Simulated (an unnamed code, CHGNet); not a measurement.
## MoSi2 (P6₂22, No. 180; start mp-8938; another space group than a measured phase of this formula): properties by level of theory

```tsv
level (code)	lattice constant a (Å)	lattice parameter c (Å)	formation enthalpy (eV/atom)
CHGNet 0.3.0 (CHGNet)	?	6.650	-0.570
CHGNet-r²SCAN (CHGNet)	4.581	6.573	-0.505
LDA (unnamed code)	?	6.531	?
```

Fill in the missing entries.


- CHGNet 0.3.0 (CHGNet), lattice constant a (Å): 4.609
- LDA (unnamed code), lattice constant a (Å): 4.550
- LDA (unnamed code), formation enthalpy (eV/atom): -0.562

Caveats: the energies of CHGNet 0.3.0 hold corrections fitted to measured formation enthalpies (CHGNet 0.3.0); the relaxation could not lower the start's symmetry, so the cell can be a saddle point above a distorted one (CHGNet 0.3.0, CHGNet-r²SCAN, LDA). The unnamed code's density-functional and Hartree–Fock values are scalar-relativistic unless marked +SOC, with PAW data made under PBE.

Computed values are for the static lattice.

A start named mp-… is a Materials Project structure, which can be a computed phase never made.
